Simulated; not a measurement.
## Response to strain in MgSe

Base system: MgSe in the rock salt structure (space group Fm-3m, No. 225; a = 5.472 Å). Axes: x, y, z lie along the cube axes.

Strains are applied to the cell and any free atomic positions relax; under biaxial strain the out-of-plane vector relaxes too.

Calculations: r2SCAN, without spin-orbit coupling.

Notes on the quantities. energy relative to the base: free energy F.

| variant | shortest interatomic distance | energy relative to the base | smallest direct gap | band gap | gap character |
|---|---|---|---|---|---|
| base | 2.736 Å | 0 meV/atom | 3.44 eV | 2.48 eV | indirect, Γ → X |
| biaxial strain +1.48 %, plane normal [001], relaxed out of plane | 2.713 Å | +3.7 meV/atom | 3.25 eV | 2.34 eV | indirect, Γ → M |
| biaxial strain +2.61 %, plane normal [001], relaxed out of plane | [?] | [?] | [?] | [?] | indirect, Γ → M |
| biaxial strain −4.10 %, plane normal [111], relaxed out of plane | 2.682 Å | +35 meV/atom | 3.53 eV | 2.28 eV | indirect, Γ → F |
| biaxial strain +2.17 %, plane normal [111], relaxed out of plane | 2.766 Å | +8.5 meV/atom | 3.00 eV | 2.21 eV | indirect, Γ → F |
| isotropic strain −1.32 % | 2.700 Å | +6.9 meV/atom | 3.73 eV | 2.55 eV | indirect, Γ → X |
| isotropic strain +5.85 % | 2.896 Å | +110 meV/atom | 2.36 eV | 2.17 eV | indirect, Γ → X |
| uniaxial strain ε_yy = +3.05 % | 2.736 Å | +6.6 meV/atom | 3.14 eV | 2.29 eV | indirect, Γ → X |
| uniaxial strain ε_zz = +0.85 % | 2.736 Å | +0.6 meV/atom | 3.35 eV | 2.42 eV | indirect, Γ → X |
| tensor shear ε_yz = −3.66 % | 2.736 Å | +17 meV/atom | 2.98 eV | 1.94 eV | indirect, Γ → X |

### Question
Complete the table.

### Answer

- biaxial strain +2.61 %, plane normal [001], relaxed out of plane, shortest interatomic distance: 2.696 Å
- biaxial strain +2.61 %, plane normal [001], relaxed out of plane, energy relative to the base: +11 meV/atom
- biaxial strain +2.61 %, plane normal [001], relaxed out of plane, smallest direct gap: 3.12 eV
- biaxial strain +2.61 %, plane normal [001], relaxed out of plane, band gap: 2.24 eV

No phonon test of stability was made. Labels are those of the standard path for the cell's own space group.
